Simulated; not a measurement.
Starting structure for F on monolayer 1H WS2, one in a 3x3 cell, started at the site 'hollow S-S-S'.

Host crystal: monolayer 1H WS2, with a band gap (PBE, scalar-relativistic without spin-orbit coupling).

```
CELL_PARAMETERS angstrom
      9.56220     0.00000     0.00000
     -4.78110     8.28111     0.00000
      0.00000     0.00000    22.50000
ATOMIC_POSITIONS crystal
  W  0.11111 0.22222 0.50000
  W  0.11111 0.55556 0.50000
  W  0.11111 0.88889 0.50000
  W  0.44444 0.22222 0.50000
  W  0.44444 0.55556 0.50000
  W  0.44444 0.88889 0.50000
  W  0.77778 0.22222 0.50000
  W  0.77778 0.55556 0.50000
  W  0.77778 0.88889 0.50000
  S  0.22222 0.11111 0.56983
  S  0.22222 0.44444 0.56983
  S  0.22222 0.77778 0.56983
  S  0.55556 0.11111 0.56983
  S  0.55556 0.44444 0.56983
  S  0.55556 0.77778 0.56983
  S  0.88889 0.11111 0.56983
  S  0.88889 0.44444 0.56983
  S  0.88889 0.77778 0.56983
  S  0.22222 0.11111 0.43017
  S  0.22222 0.44444 0.43017
  S  0.22222 0.77778 0.43017
  S  0.55556 0.11111 0.43017
  S  0.55556 0.44444 0.43017
  S  0.55556 0.77778 0.43017
  S  0.88889 0.11111 0.43017
  S  0.88889 0.44444 0.43017
  S  0.88889 0.77778 0.43017
  F  0.00000 0.00000 0.60450
```

Calculation: PBE (plane waves to 420 eV, PAW).

Slab: 28 atoms; k 2x2x1, smearing 0.01 eV, dipole-corrected; 1 atoms held, the rest relaxed; held to the part of the start's symmetry that mesh and held atoms allow; spin-polarised, no spin-orbit, no U, no dispersion correction. Held atoms (counted from 1): 5.

Question: Which atoms move most when this structure relaxes, how far, and what energy is gained?

Answer: the energy falls by 2.31 eV. The run ends with a moment of 1.0 μB a cell. At the end it is bonded to S. In PBE it is, or lies within 0.03 eV of, the lowest of the starts that converged. Moves over a fifth of the largest (Å, atoms counted from 1):

| atom | Δx | Δy | Δz |
|---|---|---|---|
| F28 | -1.07 | 0.62 | 0.99 |

Path of the relaxation:

| step | E − E_final (eV) | largest force component (eV/Å) |
|---|---|---|
| 1 | 2.309 | 4.804 |
| 3 | 0.831 | 2.010 |
| 6 | 0.369 | 0.043 |
| 8 | 0.363 | 0.106 |
| 11 | 0.159 | 0.416 |
| 13 | 0.017 | 0.202 |
| 16 | 0.000 | 0.019 |
| 18 | 0.000 | 0.009 |
